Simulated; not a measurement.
rock salt AlN, (110) cell (AlN held in this type, which need not be the stable form), on its own PBE lattice.

```yaml
crystal:
  lattice:
    - [2.87831, 0.00000, 0.00000]
    - [0.00000, 4.07052, 0.00000]
    - [0.00000, 0.00000, 2.87831]
  atoms:
    - { symbol: Al, position: [0.00000, 0.00000, 0.00000] }
    - { symbol: N, position: [0.00000, 0.50000, 0.00000] }
    - { symbol: Al, position: [0.50000, 0.50000, 0.50000] }
    - { symbol: N, position: [0.50000, 0.00000, 0.50000] }
```

Levels used, each named beside its values: PBE (plane waves to 420 eV, PAW); HSE06 (plane waves to 420 eV, PAW). Geometries and values that name no level are of the first. Spin–orbit coupling is left out; PBE gaps are too small against experiment. Its k-point mesh 11×8×11, Fermi–Dirac width 0.01 eV. HSE06 ran on meshes of its own (7×5×7); its edges and gaps are taken over the mesh and over extra points off it, mostly where PBE has its edges.

All levels ran on one geometry.

```
level     mesh  gap (eV)  valence edge over the mean potential (eV)  conduction edge (eV)
-----  -------  --------  -----------------------------------------  --------------------
PBE    11×8×11      4.44                                       6.78                 11.22
HSE06    7×5×7      5.80                                       5.93                 11.73
```
